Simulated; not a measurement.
Base system: BaMg2FeH8 (space group P-3m1, No. 164; a = 4.5346 Å, c = 6.9112 Å; non-magnetic; a cell from a computed database, its experimental status unchecked).

The values are results of an electronic-structure code, r2SCAN, PAW, cutoff 500 eV, scalar-relativistic without spin-orbit coupling, earlier PAW set, not measurements.

Before the change:

- Gap character: indirect, L → M

One thing is altered: an isotropic linear strain of −5.93 %; the atoms relax in the strained cell.

Problem. What happens to the energy relative to the base, gap character and largest internal atomic displacement?

Solution. The energy rises by 67 meV/atom; the gap character is still indirect, L → M; the largest internal atomic displacement is 0.093 Å.

No phonon test of stability was made. Seeded moments were not kept for the base. All final runs are without spin polarisation.
